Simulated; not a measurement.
Start from SiC in the wurtzite structure (space group P6_3mc, No. 186; a = 3.0753 Å, c = 5.0482 Å).

Structures relaxed with r2SCAN, PAW, 500 eV (spin-orbit coupling left out).

Base:

Simulated powder pattern, Cu Kα1, λ = 1.54056 Å (kinematic, ideal powder, no thermal factors, no anomalous dispersion; the 14 strongest lines at most, above 2 %, up to 2θ = 90°):

| 2θ (°) | I/Imax (%) | hkl |
|---|---|---|
| 33.62 | 74 | (100) |
| 35.54 | 51 | (002) |
| 38.17 | 100 | (101) |
| 49.73 | 27 | (102) |
| 60.13 | 46 | (110) |
| 65.57 | 47 | (103) |
| 70.68 | 6.9 | (200) |
| 71.83 | 35 | (112) |
| 73.49 | 16 | (201) |
| 75.23 | 2.5 | (004) |
| 81.69 | 6.2 | (202) |
| 84.97 | 2.8 | (104) |

Modification: full substitution C → S, then cell and atoms are relaxed.

Question: How do the reflections move or split?

Answer: 
Simulated powder pattern, Cu Kα1, λ = 1.54056 Å (kinematic, ideal powder, no thermal factors, no anomalous dispersion; the 14 strongest lines at most, above 2 %, up to 2θ = 90°):

```tsv
2θ (°)	I/Imax (%)	hkl
22.72	100	(100)
28.35	19	(101)
33.83	34	(002)
39.89	78	(110)
41.14	28	(102)
46.39	12	(200)
53.27	50	(112)
57.22	15	(103)
58.64	9.3	(202)
62.80	9.4	(210)
72.43	12	(300)
73.28	9.6	(212)
82.38	14	(302)
85.64	10	(213)
```

The indices refer to each structure's own conventional cell; one index is shown for lines that coincide.

No phonon test of stability was made. As relaxed here, SiS is a hypothetical phase, not in the database extracts checked. SiS changed shape or symmetry markedly on relaxing and may have left the parent's structure type.
